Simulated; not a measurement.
Model: Si(100) surface of dimers buckled in the p(2x2) pattern, one row of 4 dimers, 5 layers, bottom layer H-capped and fixed; cell 7.7 x 15.3 Å; about 6 Å thick over the host's atoms, 24 atoms held; the lower dihydride is canted and the layers over it are shifted sideways by a few tenths of an Å, alike in all states. Level of theory: PBE-D3(BJ) (plane waves to 420 eV, PAW). Sampling: 2x1x1 k points. The slab states were run without spin polarisation. Results hold for this slab, coverage and mesh. All energies are electronic energies at 0 K, without vibrations. Each state was relaxed from one prepared geometry.

One HF a cell is brought to Si(100) with buckled dimers. Relaxed result near the molecule:

| atom | x (Å) | y (Å) | z (Å) |
|---|---|---|---|
| Si(3) | 4.178 | 4.532 | 7.859 |
| Si(7) | 4.659 | 6.308 | 6.327 |
| Si(30) | 3.812 | 8.303 | 7.254 |
| F(a0) | 4.747 | 7.334 | 9.449 |
| H(a1) | 4.665 | 6.398 | 9.223 |

**Question.** What is the adsorption energy against the free HF and the slab before, and how much of it is dispersion?

**Answer.** -0.36 eV (negative: bound); the D3 term gives -0.10 eV of it. Its closest contacts to the rest of the cell: H(a1)...Si(3) 2.36 Å, F(a0)...Si(30) 2.58 Å, H(a1)...Si(30) 2.87 Å.
